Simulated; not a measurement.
Consider TiSi$_{2}$ (space group Fddd, No. 70; a = 4.806 Å, b = 8.265 Å, c = 8.565 Å). Axes: x, y, z lie along a, b, c of the conventional cell.

The values are results of an electronic-structure code, PBE, PAW, cutoff 420 eV, no spin-orbit coupling, not measurements.

Before the change:

| Item | Value |
|---|---|
| Shortest interatomic distance | 2.535 Å |
| Band gap | zero |

Now apply this change: a pure shear with ε_xz = ε_zx = 0.0126, atoms relaxed at fixed cell.

Question: How does this affect the energy relative to the base?

Answer: The energy rises by 2.9 meV/atom.

Question: Estimate the effect on the shortest interatomic distance.

Answer: The shortest interatomic distance drops by 0.0144 Å (2.535 Å → 2.520 Å).

Question: What happens to the largest internal atomic displacement?

Answer: The largest internal atomic displacement comes out as 0.022 Å.

Question: How does this affect the band gap?

Answer: The band gap is still zero.

Without a gap, meshes like the base's 13×13×13 leave anisotropic stresses uncertain by several tenths of a GPa, and small strain energies with them. The cells carry an imposed strain or load. Whether these cells are dynamically stable was not tested. The final runs are not spin-polarised.
